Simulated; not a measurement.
Data:

End structure of H on the 1x1 (101) surface of tetragonal ZrO2 (a metastable polymorph) (cut with top plane O), one in a 2x1 cell, started at the site 'top Zr':

```yaml
crystal:
  lattice:
    - [7.24210, 0.00000, 0.00000]
    - [0.00000, 6.40475, 0.00000]
    - [0.00000, 0.00000, 27.00000]
  atoms:
    - { symbol: O, position: [0.25000, 0.49467, 0.35904] }
    - { symbol: O, position: [0.75000, 0.49467, 0.35904] }
    - { symbol: O, position: [0.00000, 0.06303, 0.36570] }
    - { symbol: O, position: [0.50000, 0.06303, 0.36570] }
    - { symbol: Zr, position: [0.00000, 0.67594, 0.39502] }
    - { symbol: Zr, position: [0.50000, 0.67594, 0.39502] }
    - { symbol: Zr, position: [0.25000, 0.20095, 0.38846] }
    - { symbol: Zr, position: [0.75000, 0.20095, 0.38846] }
    - { symbol: O, position: [0.25000, 0.82368, 0.41356] }
    - { symbol: O, position: [0.75000, 0.82368, 0.41356] }
    - { symbol: O, position: [0.00000, 0.38992, 0.42596] }
    - { symbol: O, position: [0.50000, 0.38992, 0.42596] }
    - { symbol: O, position: [0.25000, 0.16448, 0.46710] }
    - { symbol: O, position: [0.75000, 0.16448, 0.46710] }
    - { symbol: O, position: [0.00000, 0.72735, 0.47622] }
    - { symbol: O, position: [0.50000, 0.72735, 0.47622] }
    - { symbol: Zr, position: [0.00000, 0.35116, 0.50302] }
    - { symbol: Zr, position: [0.50000, 0.35057, 0.50260] }
    - { symbol: Zr, position: [0.24921, 0.86984, 0.49724] }
    - { symbol: Zr, position: [0.75079, 0.86984, 0.49724] }
    - { symbol: O, position: [0.25023, 0.49436, 0.52360] }
    - { symbol: O, position: [0.74977, 0.49436, 0.52360] }
    - { symbol: O, position: [0.00000, 0.05901, 0.53280] }
    - { symbol: O, position: [0.50000, 0.05475, 0.53289] }
    - { symbol: O, position: [0.24578, 0.83098, 0.57467] }
    - { symbol: O, position: [0.75422, 0.83098, 0.57467] }
    - { symbol: O, position: [0.00000, 0.40101, 0.58672] }
    - { symbol: O, position: [0.50000, 0.39753, 0.58510] }
    - { symbol: Zr, position: [0.00000, 0.02295, 0.61294] }
    - { symbol: Zr, position: [0.50000, 0.01918, 0.61091] }
    - { symbol: Zr, position: [0.25294, 0.54127, 0.60475] }
    - { symbol: Zr, position: [0.74706, 0.54127, 0.60475] }
    - { symbol: O, position: [0.25363, 0.16545, 0.63267] }
    - { symbol: O, position: [0.74637, 0.16545, 0.63267] }
    - { symbol: O, position: [0.00000, 0.72335, 0.64259] }
    - { symbol: O, position: [0.50000, 0.72386, 0.64025] }
    - { symbol: H, position: [0.00000, 0.93020, 0.68994] }
```

Slab: 37 atoms, 7.6 Å thick at the start under the adsorbate (thin: gaps and levels are the slab's own); k 3x3x1, smearing 0.01 eV, dipole-corrected; single point; on the structure that PBE left under its start's symmetry; spin-polarised, ending with about 1.0 μB a cell; orders that need a larger cell were not tried, no spin-orbit, no U, no dispersion correction. The program's check for a lower electronic state was not made.

A negative adsorption energy means that the adsorbate is more stable on the surface than in its reference.

### Question
Predict the adsorption energy against ½ H2(g) at the same level from r2SCAN, at the PBE geometry and the start's symmetry.

### Answer
2.15 eV

### Question
Estimate the change of the step from the bottom to the top vacuum level, against the clean slab that r2SCAN, at the PBE geometry and the start's symmetry returns for this input.

### Answer
0.11 eV
